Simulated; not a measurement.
# What uniaxial strain ε_zz = −3.00 % does to SnSe2

Base system: SnSe2 in the CdI2 type structure (space group P-3m1, No. 164; a = 3.794 Å, c = 5.744 Å; layered, stacked along the Cartesian z axis). Axes: x lies along a and z along c of the hexagonal cell.

One thing is altered: uniaxial strain ε_zz = −3.00 %, all other strain components held at zero, atoms relaxed at fixed cell.

Calculations: PBEsol-D3(BJ), no SOC. Γ-centred 10×10×6 mesh, Fermi–Dirac width 0.05 eV.

```csv
quantity,base,changed,shift
volume per atom,23.86 Å³,23.15 Å³,-0.716 Å³
space group,P-3m1 (No. 164),P-3m1 (No. 164),–
shortest interatomic distance,5.110 bohr,5.104 bohr,-0.0051 bohr
energy relative to the base (free energy F),0 meV/atom,+3.1 meV/atom,+3.1 meV/atom
"pressure (mean of the normal stresses, compression positive)",0.0 GPa,1.2 GPa,+1.2 GPa
band gap,zero,zero,–
largest internal atomic displacement,–,0.043 Å,–
"stress (xx, yy, zz, yz, xz, xy; compression positive) (rough)",–,"(1.0, 1.0, 1.4, 0.0, 0.0, 0.0) GPa",–
```

Cost of the whole job for the changed cell (relaxation, final SCF and bands): very roughly 40 core-seconds.

A case with no gap was solved on a k-mesh chosen for an insulator, which is coarse for it. Without a gap, meshes like the base's 10×10×6 leave anisotropic stresses uncertain by several tenths of a GPa, and small strain energies with them. Whether these cells are dynamically stable was not tested. The final runs are not spin-polarised. Gaps under 0.05 eV, about the width of the smearing, are given as zero. The base cell was relaxed at this level, which makes c clearly too short. Real SnSe2 is a semiconductor with a clear indirect gap, so the zero gap of the base is a miss of this level of theory, not a property of the material.
